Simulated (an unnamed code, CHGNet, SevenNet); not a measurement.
Ti5Si3 (P6₃/mcm, No. 193): properties by level of theory

```json
[
 {"level (code)": "CHGNet 0.3.0 (CHGNet)", "equilibrium lattice constant a (Å)": "7.470", "lattice parameter c (Å)": "5.171"},
 {"level (code)": "CHGNet-r²SCAN (CHGNet)", "equilibrium lattice constant a (Å)": "7.483", "lattice parameter c (Å)": "5.098"},
 {"level (code)": "SevenNet-l3i5 (SevenNet)", "equilibrium lattice constant a (Å)": "7.469", "lattice parameter c (Å)": "5.134"},
 {"level (code)": "LDA (unnamed code)", "equilibrium lattice constant a (Å)": "7.345", "lattice parameter c (Å)": "5.019"}
]
```

The unnamed code's density-functional and Hartree–Fock values are scalar-relativistic unless marked +SOC, with PAW data made under PBE.

Static lattice: no zero-point or thermal effects.

The unnamed code is a first-principles code.
